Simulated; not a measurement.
## GaN: energy against volume

GaN (zinc blende, F-43m, 11.763 Å³/atom at rest, cube axes along x, y and z) under an equal strain ε along all three axes. PBE in a plane-wave DFT program (PAW, default set), 420 eV, 12×12×12 Γ-centred mesh, Fermi-Dirac smearing 0.05 eV; ions are relaxed within the symmetry of each cell.

Here V stands for volume and E for E less E0.

| volume (Å³/atom) | E less E0 (meV/atom) | pressure (GPa) |
|---|---|---|
| 10.736 | ? | ? |
| 11.071 | 24.38 | 11.92 |
| 11.241 | 13.52 | 8.63 |
| 11.414 | 5.90 | 5.55 |
| 11.587 | 1.45 | 2.68 |
| 11.763 | 0.00 | 0.00 |
| 11.940 | 1.42 | -2.48 |
| 12.119 | 5.49 | -4.80 |
| 12.300 | 12.15 | -6.95 |
| 12.483 | 21.24 | -8.95 |

Taking the third-order Birch-Murnaghan form, a cubic in V^(-2/3) for E over the 9 complete rows: With u = V^(-2/3) - 0.193, the rows have u = 0.008315, 0.006280, 0.004261, 0.002293, 0.000340, -0.001576, -0.003465, -0.005329, -0.007168. Least squares gives E = 0.060 - 257.30·u + 379401·u² + 411922·u³. Residuals (row less fit): -0.009, 0.011, 0.016, -0.020, -0.016, 0.014, 0.000, 0.007, -0.006; standard error 0.017 (degrees of freedom: 5). Its minimum lies at u = 0.000339, so V0 = (0.193339)^(-3/2) = 11.76. There d²E/du² = 759600 and d³E/du³ = 2472000, so B0 = (4/9) × 11.76^(-7/3) × 759600 × 0.160218 = 172 GPa (the last factor turns the table's units into GPa).

**Question.** Estimate the missing E (V = 10.736); what did the run itself give?

**Answer.** u = 0.012481, so E = 0.060 - 257.30 × 0.012481 + 379401 × 0.012481² + 411922 × 0.012481³ = 56.751 meV/atom. The calculation gives 56.79 meV/atom, 0.039 meV/atom above the prediction (0.1 % of the range of E in the table). The row lies outside the fitted rows, so this is an extrapolation. From the scatter of the fitted rows alone, a prediction at this place has a standard error of 0.080 meV/atom, so the miss is 0.5 times that.

Other structures, which can take over under pressure, weren't tried. GaN is here a metastable form; wurtzite is the usual one. Rows are the converged runs of the series near zero and its far end; series whose fitted rows scatter by over a few per cent of the range, as at a crossing or softening among them, aren't shown in this form.
